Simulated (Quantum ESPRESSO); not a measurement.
## Input and output of a self-consistent single point for ZnSe (F-43m, 2 atoms in the cell) (Quantum ESPRESSO)

Computed with LDA (PZ), GBRV 1.5 ultrasoft (LDA) pseudopotentials (plane waves; Quantum ESPRESSO).

Input:

```fortran
&control
    calculation = 'scf'
    prefix = 'znse'
    outdir = './tmp'
    pseudo_dir = './'
    verbosity = 'high'
    tprnfor = .true.
    tstress = .true.
/
&system
    ibrav = 0
    celldm(1) = 7.538588000
    nat = 2
    ntyp = 2
    ecutwfc = 50
    ecutrho = 250
    occupations = 'smearing'
    smearing = 'fd'
    degauss = 0.000734986
/
&electrons
    conv_thr = 1.0d-10
    mixing_beta = 0.7
/
ATOMIC_SPECIES
Zn    65.3800  zn_lda_v1.uspp.F.UPF
Se    78.9710  se_lda_v1.uspp.F.UPF
CELL_PARAMETERS alat
   0.000000000     0.707106781     0.707106781
   0.707106781     0.000000000     0.707106781
   0.707106781     0.707106781     0.000000000
ATOMIC_POSITIONS alat
Zn    0.000000000    0.000000000    0.000000000
Se    0.353553391    0.353553391    0.353553391
K_POINTS automatic
8 8 8  0 0 0
```

The program printed (abridged):

```
     Message from routine setup:
     using ibrav=0 with symmetry is DISCOURAGED, use correct ibrav instead
     G-vector sticks info
     --------------------
     sticks:   dense  smooth     PW     G-vecs:    dense   smooth      PW
     Sum         967     769    241                20107    14331    2445

     bravais-lattice index     =            0
     lattice parameter (alat)  =       7.5386  a.u.
     unit-cell volume          =     302.9389 (a.u.)^3
     number of atoms/cell      =            2
     number of atomic types    =            2
     number of electrons       =        26.00
     number of Kohn-Sham states=           17
     kinetic-energy cutoff     =      50.0000  Ry
     charge density cutoff     =     250.0000  Ry
     scf convergence threshold =      1.0E-10
     mixing beta               =       0.7000
     number of iterations used =            8  plain     mixing
     Exchange-correlation= SLA  PZ   NOGX NOGC
                           (   1   1   0   0   0   0   0)

     crystal axes: (cart. coord. in units of alat)
               a(1) = (   0.000000   0.707107   0.707107 )
               a(2) = (   0.707107   0.000000   0.707107 )
               a(3) = (   0.707107   0.707107   0.000000 )

     reciprocal axes: (cart. coord. in units 2 pi/alat)
               b(1) = ( -0.707107  0.707107  0.707107 )
               b(2) = (  0.707107 -0.707107  0.707107 )
               b(3) = (  0.707107  0.707107 -0.707107 )

     ./zn_lda_v1.uspp.F.UPF
     Pseudo is Ultrasoft, Zval = 20.0
     Using radial grid of  943 points,  6 beta functions with:
     Q(r) pseudized with  8 coefficients,  rinner =    1.100   1.100   1.100
                                                       1.100   1.100

     ./se_lda_v1.uspp.F.UPF
     Pseudo is Ultrasoft + core correction, Zval =  6.0
     Using radial grid of  877 points,  6 beta functions with:
     Q(r) pseudized with  8 coefficients,  rinner =    1.300   1.300   1.300
                                                       1.300   1.300

     atomic species   valence    mass     pseudopotential
     Zn               20.00    65.38000     Zn( 1.00)
     Se                6.00    78.97100     Se( 1.00)

     24 Sym. Ops. (no inversion) found

   Cartesian axes

     site n.     atom                  positions (alat units)
         1        Zn     tau(   1) = (   0.0000000   0.0000000   0.0000000  )
         2        Se     tau(   2) = (   0.3535534   0.3535534   0.3535534  )

   Crystallographic axes

     site n.     atom                  positions (cryst. coord.)
         1        Zn     tau(   1) = (  0.0000000  0.0000000  0.0000000  )
         2        Se     tau(   2) = (  0.2500000  0.2500000  0.2500000  )

     number of k points=    29  Fermi-Dirac smearing, width (Ry)=  0.0007
                       cart. coord. in units 2pi/alat
        k(    1) = (   0.0000000   0.0000000   0.0000000), wk =   0.0039062
        k(    2) = (   0.0883883   0.0883883  -0.0883883), wk =   0.0312500
        k(    3) = (   0.1767767   0.1767767  -0.1767767), wk =   0.0312500
   [... 26 lines left out ...]

     Dense  grid:    20107 G-vectors     FFT dimensions: (  40,  40,  40)

     Smooth grid:    14331 G-vectors     FFT dimensions: (  36,  36,  36)

     Initial potential from superposition of free atoms

     starting charge      25.9998, renormalised to      26.0000

     Self-consistent Calculation

     iteration #  1     ecut=    50.00 Ry     beta= 0.70
     Davidson diagonalization with overlap

---- Real-time Memory Report at c_bands before calling an iterative solver
           101 MiB given to the printing process from OS
            37 MiB allocation reported by mallinfo(arena+hblkhd)
------------------
     ethr =  1.00E-02,  avg # of iterations =  3.7

     Threshold (ethr) on eigenvalues was too large:
     Diagonalizing with lowered threshold

     Davidson diagonalization with overlap

---- Real-time Memory Report at c_bands before calling an iterative solver
           120 MiB given to the printing process from OS
            41 MiB allocation reported by mallinfo(arena+hblkhd)
------------------
     ethr =  2.66E-04,  avg # of iterations =  2.2

     total energy              =    -504.49640549 Ry
     estimated scf accuracy    <       0.07000673 Ry

     iteration #  2     ecut=    50.00 Ry     beta= 0.70
     Davidson diagonalization with overlap

---- Real-time Memory Report at c_bands before calling an iterative solver
           123 MiB given to the printing process from OS
            44 MiB allocation reported by mallinfo(arena+hblkhd)
------------------
     ethr =  2.69E-04,  avg # of iterations =  2.3

     total energy              =    -504.51014205 Ry
     estimated scf accuracy    <       0.07166967 Ry

     iteration #  3     ecut=    50.00 Ry     beta= 0.70
     Davidson diagonalization with overlap

---- Real-time Memory Report at c_bands before calling an iterative solver
           123 MiB given to the printing process from OS
            45 MiB allocation reported by mallinfo(arena+hblkhd)
------------------
     ethr =  2.69E-04,  avg # of iterations =  2.0

     total energy              =    -504.52599786 Ry
     estimated scf accuracy    <       0.00152814 Ry

   [... 3 blocks of this kind left out ...]

     iteration #  7     ecut=    50.00 Ry     beta= 0.70
     Davidson diagonalization with overlap

---- Real-time Memory Report at c_bands before calling an iterative solver
           124 MiB given to the printing process from OS
            46 MiB allocation reported by mallinfo(arena+hblkhd)
------------------
     ethr =  1.11E-10,  avg # of iterations =  4.1

     total energy              =    -504.52631384 Ry
     estimated scf accuracy    <          6.8E-09 Ry

     iteration #  8     ecut=    50.00 Ry     beta= 0.70
     Davidson diagonalization with overlap

---- Real-time Memory Report at c_bands before calling an iterative solver
           125 MiB given to the printing process from OS
            47 MiB allocation reported by mallinfo(arena+hblkhd)
------------------
     ethr =  2.62E-11,  avg # of iterations =  2.9

     End of self-consistent calculation

          k = 0.0000 0.0000 0.0000 (  1807 PWs)   bands (ev):

  -118.2781 -72.9094 -72.9094 -72.9094  -7.1999  -0.4906  -0.4906  -0.4906
    -0.1155  -0.1155   6.2159   6.2159   6.2159   7.2954  11.9168  11.9168
    11.9168

     occupation numbers
     1.0000   1.0000   1.0000   1.0000   1.0000   1.0000   1.0000   1.0000
     1.0000   1.0000   1.0000   1.0000   1.0000   0.0000   0.0000   0.0000
     0.0000

          k = 0.0884 0.0884-0.0884 (  1829 PWs)   bands (ev):

  -118.2781 -72.9095 -72.9095 -72.9095  -7.0961  -0.4848  -0.4745  -0.4745
    -0.1170  -0.1170   4.8215   6.0576   6.0576   8.3389  11.8394  12.1766
    12.1766

     occupation numbers
     1.0000   1.0000   1.0000   1.0000   1.0000   1.0000   1.0000   1.0000
     1.0000   1.0000   1.0000   1.0000   1.0000   0.0000   0.0000   0.0000
     0.0000

   [... 27 blocks of this kind left out ...]

     the Fermi energy is     6.8799 ev

!    total energy              =    -504.52631384 Ry
     estimated scf accuracy    <          3.2E-11 Ry
     smearing contrib. (-TS)   =       0.00000000 Ry
     internal energy E=F+TS    =    -504.52631384 Ry

     The total energy is F=E-TS. E is the sum of the following terms:
     one-electron contribution =    -468.35121752 Ry
     hartree contribution      =     240.23917638 Ry
     xc contribution           =     -70.85861597 Ry
     ewald contribution        =    -205.55565674 Ry

     convergence has been achieved in   8 iterations

     Forces acting on atoms (cartesian axes, Ry/au):

     atom    1 type  1   force =     0.00000000    0.00000000    0.00000000
     atom    2 type  2   force =     0.00000000    0.00000000    0.00000000

     Total force =     0.000000     Total SCF correction =     0.000000

          total   stress  (Ry/bohr**3)                   (kbar)     P=      -27.24
  -0.00018518   0.00000000   0.00000000          -27.24        0.00        0.00
   0.00000000  -0.00018518   0.00000000            0.00      -27.24        0.00
   0.00000000   0.00000000  -0.00018518            0.00        0.00      -27.24

   JOB DONE.
```

The run converged in 8 iterations.

The starting cell has typed, rounded lattice constants, without a prior relaxation at this level. Its lattice was rescaled by up to half a per cent.
